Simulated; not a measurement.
A computed series for MoSi2: pressure series

The parent structure is MoSi$_{2}$ (space group I4/mmm, No. 139; a = 3.2169 Å, c = 7.8730 Å).

Cell and atoms are relaxed at each pressure.

Levels (PAW): PBE (420 eV, no SOC); r2SCAN (500 eV, no spin-orbit coupling).

The base cell above is that of PBE; each level relaxes its own structures.

```csv
case,"lattice parameter a, PBE","lattice parameter a, r2SCAN"
pressure −2 GPa,3.228 Å,3.213 Å
pressure −1 GPa,3.223 Å,[?]
pressure 3 GPa,3.201 Å,3.186 Å
pressure 7 GPa,3.181 Å,3.167 Å
pressure 15 GPa,3.144 Å,[?]
pressure 30 GPa,3.088 Å,3.078 Å
pressure 50 GPa,3.027 Å,[?]
pressure 75 GPa,2.966 Å,2.960 Å
pressure 100 GPa,2.916 Å,[?]
```

### Question
Some entries are withheld; estimate them.

### Answer

- pressure −1 GPa, lattice parameter a, r2SCAN: 3.207 Å
- pressure 15 GPa, lattice parameter a, r2SCAN: 3.133 Å
- pressure 50 GPa, lattice parameter a, r2SCAN: 3.019 Å
- pressure 100 GPa, lattice parameter a, r2SCAN: 2.910 Å

PBE lies above r2SCAN in every row, by 0.006 Å to 0.016 Å. They put the cases in the same order.

MoSi$_{2}$ has no gap here; the k-mesh is 20 × 20 × 20 for PBE and a coarser 14 × 14 × 14 for r2SCAN. Load acts through the strain it causes; cell and atoms are relaxed under it. Whether these cells are dynamically stable was not tested. No other phases were tried under pressure. All final runs are without spin polarisation.
